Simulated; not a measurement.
An input (DFT with PBE, PAW potentials and a 420 eV plane-wave cutoff, without spin-orbit coupling, earlier PAW set):

Input:
```yaml
crystal:
  lattice:
    - [4.2630806608, 0, 0]
    - [2.1315403304, 3.6919361506, 0]
    - [0, 0, 32.4039539188]
  atoms:
    - { symbol: Sr, position: [0.3333333333, -0.1666666667, 0.2314532362] }
    - { symbol: Sr, position: [1, -0.5, 0.3388719417] }
    - { symbol: Sr, position: [1.6666666667, -0.8333333333, 0.4462906472] }
    - { symbol: Sr, position: [2.3333333333, -1.1666666667, 0.5537093528] }
    - { symbol: Sr, position: [3, -1.5, 0.6611280583] }
    - { symbol: Sr, position: [3.6666666667, -1.8333333333, 0.7685467638] }
basis: { ecutwfc: 420, ecutrho_ratio: 4, xc_grid: 2, fft_grid_basis: typed }
kpoints: { mp_grid: { grid: [13, 13, 1] } }
hamiltonian:
  xc: pbe
  dispersion: none
  pseudopotentials: { paw: { folder: ./paw }, kind: paw }
scf: { occupations: { method: fermi_dirac, width: 0.05 }, convergence: { dr2_threshold: 0.0000000006 } }
relax: { f_tol: 0.01, max_steps: 50 }
output: { forces: true, stress: true }
checkpoint: { write: state.ck, write_every: 1000 }
```

Problem. Which symmetry and how many k-points will the program report, and about how many plane waves at Γ?

Solution. Space group P-3m1 (ITA 164) with 12 operations, k-points 21 of 169, and 9931 plane waves at Γ.

No phonon test of stability was made. The cell was made from Sr in the fcc (Cu type) structure (space group Fm-3m, No. 225) by this change: a free-standing slab of 6 layers (6 atoms, 1 a layer) is cut normal to [111], with 15 Å of vacuum and the in-plane cell held at bulk.
